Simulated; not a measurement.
(C)4/(BN)2 zinc blende (110) superlattice on C

A (110) superlattice of 4 layers of C and 2 of BN (both in the zinc blende type), in-plane lattice that of C; the cell holds C8B2N2.

These are PBE (plane waves to 420 eV, PAW) values and carry that method's errors. No spin–orbit coupling; PBE gaps are too small against experiment. Its k-point mesh 9×7×3, Fermi–Dirac width 0.01 eV.

- period = 7.65 Å
- in-plane lattice vector = 2.525 Å
- strain of bulk BN held on this lattice, in plane and along the normal = -1.47 %, then +0.34 %
- PBE gap of the superlattice over the mesh and listed points off it = 4.05 eV

```
CELL_PARAMETERS angstrom
      2.52547     0.00000     0.00000
      0.00000     3.57155     0.00000
      0.00000     0.00000     7.65266
ATOMIC_POSITIONS crystal
  C  0.00000 0.99679 0.00147
  C  0.50000 0.24280 0.00104
  C  0.50000 0.49102 0.16581
  C  0.00000 0.74015 0.16414
  C  0.00000 0.99102 0.32947
  C  0.50000 0.24015 0.33114
  C  0.50000 0.49679 0.49382
  C  0.00000 0.74280 0.49424
  B  0.00000 0.01132 0.66377
  N  0.50000 0.26793 0.66119
  B  0.50000 0.51132 0.83152
  N  0.00000 0.76793 0.83409
```
